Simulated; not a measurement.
A structure of TiAl (1 0 1) on monoclinic HfO2 (1 0 0), half a monolayer of H at both interfaces (film strained to the substrate, faces as cut) off equilibrium:

```
CELL_PARAMETERS angstrom
      5.35245     0.00000     0.01953
      0.00000     5.21201    -0.04931
      0.54311     1.48441    25.38920
ATOMIC_POSITIONS crystal
  Hf 0.31679 0.43610 0.15767
  Hf 0.00157 0.40471 0.04906
  Hf 0.50790 0.94365 0.04955
  Hf 0.82003 0.86358 0.15869
  O  0.50114 0.73283 0.11775
  O  0.82898 0.08026 0.08607
  O  0.32337 0.24009 0.08650
  O  0.99613 0.58309 0.11826
  O  0.55713 0.15007 0.19081
  O  0.72690 0.63323 0.01326
  O  0.23652 0.71787 0.02239
  O  0.05705 0.13793 0.19133
  Hf 0.13800 0.39604 0.35736
  Hf 0.82644 0.34381 0.24817
  Hf 0.32664 0.92082 0.24821
  Hf 0.63891 0.81919 0.35752
  O  0.31962 0.69364 0.31606
  O  0.64767 0.04382 0.28760
  O  0.14789 0.20328 0.28767
  O  0.81954 0.54130 0.31571
  O  0.37519 0.10540 0.39065
  O  0.58869 0.63232 0.21261
  O  0.08998 0.64683 0.21244
  O  0.87367 0.09647 0.39139
  Hf 0.96324 0.32875 0.55541
  Hf 0.64533 0.30068 0.44776
  Hf 0.14684 0.87313 0.44691
  Hf 0.45190 0.78900 0.55667
  O  0.13543 0.64900 0.51625
  O  0.47108 0.99478 0.48520
  O  0.97348 0.16271 0.48524
  O  0.63667 0.48726 0.51933
  O  0.22573 0.08255 0.58306
  O  0.40661 0.58594 0.41251
  O  0.90494 0.60397 0.41216
  O  0.72632 0.02217 0.58246
  Ti 0.45365 0.52376 0.67287
  Ti 0.95762 0.53780 0.66936
  Al 0.20734 0.03926 0.66270
  Al 0.70600 0.03572 0.65986
  Ti 0.43711 0.21617 0.75933
  Ti 0.93673 0.22738 0.75480
  Al 0.18837 0.72602 0.75901
  Al 0.68749 0.72675 0.75858
  Ti 0.42263 0.90085 0.85282
  Ti 0.92323 0.92389 0.84643
  Al 0.17575 0.41423 0.85006
  Al 0.67328 0.41664 0.85025
  Ti 0.42200 0.60901 0.95392
  Ti 0.91203 0.63233 0.93854
  Al 0.16719 0.11011 0.93728
  Al 0.66621 0.12168 0.93680
  H  0.23665 0.57110 0.60867
  H  0.13459 0.35301 0.97645
```

The numbers are results of PBE (plane waves to 420 eV, PAW), not measurements. Spin–orbit coupling is left out; the runs are not spin-polarised. Its k-point mesh 5×5×1, Fermi–Dirac width 0.05 eV.

Problem. What forces act on the atoms (eV/Å, in the order given), and what is the pressure?

Solution. 
```
atom      Fx      Fy      Fz
----  ------  ------  ------
Hf1    0.328  -0.037   0.094
Hf2   -0.256   0.034   0.947
Hf3    0.250   0.306   0.136
Hf4    0.109   0.109  -0.047
O5    -0.036  -0.106   0.005
O6    -0.086   0.272  -0.272
O7    -0.097  -0.064  -0.460
O8    -0.097  -0.291  -0.347
O9     0.031  -0.011   0.107
O10   -0.081  -0.350  -0.115
O11   -0.126  -0.053  -0.368
O12    0.019  -0.009   0.130
Hf13   0.168   0.012   0.566
Hf14  -0.194  -0.054  -0.325
Hf15  -0.163   0.023  -0.368
Hf16   0.162  -0.004   0.571
O17   -0.025   0.096  -0.204
O18    0.013  -0.052   0.113
O19    0.004   0.037   0.123
O20   -0.018  -0.107  -0.210
O21    0.024   0.043  -0.273
O22   -0.029  -0.083   0.184
O23   -0.034   0.051   0.111
O24    0.054  -0.132  -0.333
Hf25  -0.382  -0.166   0.050
Hf26  -0.200   0.065   0.494
Hf27  -0.245   0.002   0.333
Hf28   0.664   0.492  -0.185
O29    0.109   0.057  -0.077
O30    0.038  -0.116  -0.034
O31    0.030  -0.094  -0.288
O32    0.028  -0.013  -0.241
O33   -0.041  -0.094   0.981
O34   -0.068   0.021  -0.233
O35    0.028   0.034  -0.223
O36    0.156   0.088   0.633
Ti37   0.043   0.641   0.044
Ti38  -0.008   0.872   0.383
Al39   0.096  -0.162  -0.901
Al40  -0.065  -0.184  -1.122
Ti41  -0.004  -0.140   0.209
Ti42   0.022  -0.261   0.131
Al43   0.021  -0.031  -0.133
Al44   0.000  -0.036  -0.152
Ti45   0.102  -0.088  -0.017
Ti46  -0.052   0.143  -0.105
Al47  -0.031   0.197  -0.029
Al48   0.060   0.133  -0.087
Ti49  -0.055  -0.568  -0.051
Ti50   0.126  -0.044   0.435
Al51   0.049  -0.732  -0.642
Al52   0.032  -0.058   0.147
H53   -0.432  -0.471   0.957
H54    0.058   0.881  -0.042
```

Pressure: 0.97 GPa.
